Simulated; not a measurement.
Three (110) junctions of the zinc blende or diamond type, all on the lattice of Ge.

Plane-wave PAW runs of the program at 420 eV without spin–orbit coupling: superlattices relaxed at PBE give the line-up of the potential, and HSE06 the edges of the strained bulks, on coarser meshes and at the points of PBE's edges. Conduction edges are the lowest valleys, and lattices are PBE's, which mostly lie over measured ones. Materials are held in the type named, stable or not, and perovskites are cubic and untilted by symmetry.

```csv
junction,valence offset (eV),conduction offset (eV)
GaAs less CdS,+1.23,+0.18
InP less GaAs,-0.12,+0.15
```

Problem. What does the direct junction give for InP less CdS, and how well does transitivity hold?

Solution. Valence +1.05 eV and conduction +0.27 eV. The two steps sum to +1.11 eV for the valence edge, so the direct junction departs by -0.06 eV. The bulk edges cancel in the sum, so the departure lies in the three line-ups (interface dipoles, layer thickness, mesh).
